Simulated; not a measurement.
Structures of equal composition on the (0001) surface of wurtzite GaN (Ga plane on top): 2x2 cell from a buckled start; relaxed from the ideal Ga-terminated 1x1. The slabs share one bottom face, and each structure is named by its start. These are constructed structures in small cells; real faces may alloy, dewet or reconstruct in larger ones, and not all known structures of the face are among them. Slabs of 20 Ga, 20 N and 3 H atoms, Fermi-Dirac smearing of 0.025 eV. Both slabs are 2x2 cells, and moments are given per 2x2 cell. Bottom of the slabs: 3 H on 4 sites. The slab from the ideal start was held to threefold symmetry (P3m1), the one from the buckled start to none. Relaxed from the named starts with such symmetry as they have, on meshes of like density; energies extrapolated to zero smearing; no spin-orbit coupling, no U. Spin-polarised runs, if any, are marked in brackets, and their order is one that fits the cell; the others ran without spin. Where a second, spin-polarised start was run, the lower counts.

Host crystal: wurtzite GaN, with a band gap (PBE, scalar-relativistic without spin-orbit coupling).

All values below come from r2SCAN, at the PBE geometry (plane waves to 500 eV, PAW).

Rank these by energy per 1x1 cell (lowest first), as r2SCAN, at the PBE geometry gives it.

2x2 cell from a buckled start (0.000 eV [spin, 1.0 μB a cell], no gap over 0.04 eV on the mesh), relaxed from the ideal Ga-terminated 1x1 (0.081 eV (like top atoms buckled by 0.7 Å) [spin, 0.9 μB a cell], no gap over 0.04 eV on the mesh)
